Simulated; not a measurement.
Structure of amorphous Si28C16N24 on rock-salt TiN (001) (periodic cell): The first 72 atoms are the crystal; the cell repeats, so the film has two interfaces. The lateral cell is the crystal's; the film's thickness and make-up were set by hand, and it can trade atoms with the crystal's faces. No test for moments was run.

The film was packed at random, melted and quenched on the CHGNet potential while the crystal's atoms were held, annealed with the faces free, and all was then relaxed with DFT. N atoms were pushed apart under 1.9 Å during the dynamics, to hinder bonds among them. The hot cell started wider than the set density and was brought back towards it in steps. It is the lowest in DFT energy of 8 quenches. It is a model cell: composition and starting density were chosen by hand. No dispersion term was used.

```
CELL_PARAMETERS angstrom
      9.00904     0.00000     0.00000
      0.00000     9.00904     0.00000
      0.00000     0.00000    19.65085
ATOMIC_POSITIONS crystal
  N  0.19611 0.15051 0.99540
  N  0.18392 0.48904 0.00448
  N  0.19524 0.82617 0.00846
  N  0.52406 0.16634 0.00920
  N  0.52042 0.50188 0.00630
  N  0.52757 0.82542 0.01244
  N  0.85514 0.16719 0.00391
  N  0.85624 0.49945 0.01194
  N  0.86262 0.83232 0.00736
  N  0.02541 0.99912 0.11559
  N  0.02298 0.32906 0.11724
  N  0.02520 0.66491 0.11482
  N  0.35937 0.99689 0.11554
  N  0.35605 0.33136 0.11327
  N  0.35821 0.66331 0.11561
  N  0.69393 0.99946 0.11705
  N  0.69071 0.33367 0.11455
  N  0.69154 0.66601 0.11539
  N  0.19400 0.16538 0.22559
  N  0.19164 0.50007 0.22205
  N  0.19413 0.83491 0.22488
  N  0.52671 0.16544 0.22723
  N  0.52679 0.50071 0.22493
  N  0.52583 0.83315 0.22793
  N  0.85932 0.16538 0.22673
  N  0.85868 0.50086 0.22548
  N  0.86035 0.83350 0.22715
  N  0.03717 0.00225 0.34319
  N  0.02192 0.33336 0.33021
  N  0.02574 0.66787 0.33402
  N  0.37290 0.01024 0.35331
  N  0.35751 0.33991 0.32553
  N  0.35962 0.66814 0.33691
  N  0.69577 0.99416 0.32785
  N  0.69493 0.34390 0.32839
  N  0.69525 0.66645 0.33509
  Ti 0.03707 0.98236 0.01453
  Ti 0.00766 0.33479 0.01658
  Ti 0.02595 0.65893 0.99508
  Ti 0.37554 0.98848 0.00646
  Ti 0.36627 0.32789 0.00534
  Ti 0.36073 0.66635 0.01463
  Ti 0.68260 0.00295 0.01318
  Ti 0.67877 0.34341 0.00583
  Ti 0.68810 0.66210 0.01095
  Ti 0.19636 0.16230 0.11880
  Ti 0.18610 0.49522 0.11422
  Ti 0.19091 0.82877 0.11952
  Ti 0.52464 0.16590 0.11657
  Ti 0.52476 0.49464 0.11830
  Ti 0.52719 0.83305 0.11942
  Ti 0.85317 0.16820 0.11648
  Ti 0.85928 0.50333 0.11884
  Ti 0.86037 0.83061 0.11683
  Ti 0.02513 0.99844 0.22303
  Ti 0.02583 0.33131 0.22192
  Ti 0.02686 0.67067 0.22497
  Ti 0.36516 0.00113 0.22269
  Ti 0.36108 0.33183 0.22248
  Ti 0.35750 0.66744 0.22272
  Ti 0.69355 0.99842 0.22288
  Ti 0.69090 0.32889 0.22236
  Ti 0.69416 0.67172 0.22398
  Ti 0.19282 0.18228 0.32679
  Ti 0.18327 0.49792 0.32727
  Ti 0.18765 0.82399 0.32766
  Ti 0.54718 0.17415 0.34084
  Ti 0.52956 0.49672 0.32538
  Ti 0.54266 0.83234 0.33237
  Ti 0.85142 0.17449 0.33580
  Ti 0.86189 0.50400 0.32668
  Ti 0.85552 0.83302 0.33996
  Si 0.47037 0.46568 0.56009
  Si 0.20817 0.40926 0.45218
  Si 0.80877 0.83006 0.91457
  Si 0.44662 0.28140 0.45097
  Si 0.76396 0.32245 0.48777
  Si 0.26415 0.63584 0.65204
  Si 0.63575 0.75255 0.51313
  Si 0.04984 0.95664 0.43588
  Si 0.57503 0.08441 0.77044
  Si 0.98292 0.25867 0.61869
  Si 0.18217 0.17588 0.90304
  Si 0.41995 0.32906 0.69876
  Si 0.93606 0.53783 0.53563
  Si 0.39631 0.57417 0.79644
  Si 0.29208 0.10672 0.70754
  Si 0.68913 0.66561 0.72762
  Si 0.33879 0.67312 0.43212
  Si 0.57521 0.91678 0.63426
  Si 0.33871 0.14951 0.57802
  Si 0.32547 0.92717 0.83541
  Si 0.13264 0.44348 0.90943
  Si 0.37501 0.96097 0.44086
  Si 0.06650 0.19008 0.49588
  Si 0.77969 0.03116 0.49685
  Si 0.00927 0.88050 0.84310
  Si 0.83311 0.20300 0.91088
  Si 0.91789 0.58012 0.68092
  Si 0.59589 0.39041 0.82853
  C  0.02995 0.94619 0.71376
  C  0.26501 0.84903 0.64862
  C  0.08222 0.09310 0.70813
  C  0.72947 0.02468 0.90126
  C  0.13446 0.71951 0.85151
  C  0.58567 0.71019 0.64570
  C  0.30486 0.34134 0.89155
  C  0.26847 0.54036 0.56625
  C  0.87518 0.18718 0.54270
  C  0.36472 0.97796 0.63335
  C  0.05634 0.61834 0.89082
  C  0.76214 0.86186 0.73908
  C  0.59113 0.02512 0.86622
  C  0.90971 0.89421 0.75830
  C  0.12009 0.83837 0.67997
  C  0.28201 0.72980 0.82629
  N  0.15507 0.01388 0.85874
  N  0.45030 0.30418 0.61109
  N  0.15351 0.19983 0.57597
  N  0.39486 0.11118 0.49447
  N  0.70409 0.33751 0.89552
  N  0.07752 0.68659 0.67548
  N  0.92941 0.44745 0.61727
  N  0.57958 0.39504 0.49471
  N  0.01513 0.28202 0.90325
  N  0.87317 0.89229 0.44949
  N  0.15035 0.50839 0.52757
  N  0.99419 0.20905 0.70077
  N  0.59522 0.57360 0.79251
  N  0.49696 0.80339 0.44786
  N  0.56021 0.63726 0.58450
  N  0.67310 0.97828 0.70752
  N  0.21343 0.84442 0.44217
  N  0.39329 0.02436 0.76894
  N  0.40823 0.41673 0.84955
  N  0.34667 0.51262 0.71205
  N  0.66304 0.92682 0.55267
  N  0.72422 0.16774 0.43252
  N  0.46324 0.97926 0.89462
  N  0.57664 0.27655 0.75409
```

The numbers are results of PBE, scalar-relativistic without spin-orbit coupling (plane waves to 420 eV, PAW), not measurements. Sampling: a 3×3×1 Γ-centred mesh; Fermi-Dirac width 0.1 eV; no spin polarisation. On the 2D mesh stress components reach 3.3 GPa and force components 0.08 eV/Å. The crystal spans z = 19.6 to 6.9 Å across the cell's face (c = 19.7 Å).

The simulated quench (nominally 420 K/ps over its main leg) is rapid and tends to freeze in more defects than a deposited or slowly cooled glass has. Values belong to this one cell and scatter from quench to quench.

log10 of the states by slice (weights in the atoms' Voronoi cells, binned by the atoms' height, so slices without atoms are blank; states per eV and 1 Å slice, plus 0.01; Gaussian width 0.15 eV), x = z in Å, y = E - EF in eV:

```
|90909094565556644657|
|90909094565566655657|
|90808094565665654657|
|80808093556555654556|
|80808083556554544556|
|80808083556554544555|
|80808083555565544555|
|70808083555565655555|
|70707073565565766655|
|70707073666565766665|
|70707073566565766664|
|70707072565555665664|
|70706072565565665664|
|60707062665666666764|
|60606062666676666764|
|60606063766675665763|
|60506074776665665664|
|70606075776665675765|
|70706075776775675765|
|80707085776776666765|
|80707085776666666765|
|80808085776666666766|
|90808095776666666766|
|90808096776676666766|
|90909096766666766766|
|90909096765666766766|
|90909095765676776766|
|90909095766776776766|
|80909085766776776766|
|80808084776776776765|
|80808085776776776765|
```
Scale: ten equal steps from -2.000 (start of '0') to 1.456 (end of '9'), in the order '0123456789'; x runs from 0.491 to 19.2, y from -6.00 (bottom) to 1.50 (top).

The crystal has no gap. Summed from the Fermi level, the states in the middle of the film pass 0.03 per atom as follows. Filled states set in 0.2 eV below the Fermi level and empty ones 0.3 eV above. These are onsets in a thin model, which defect states and tails from the crystal can set; they aren't measured barriers. The first filled states in the film are gap states: its filled states pass 0.2 per atom only at -1.0 eV. Semilocal gaps of insulators fall short by up to several eV, and these onsets with them.
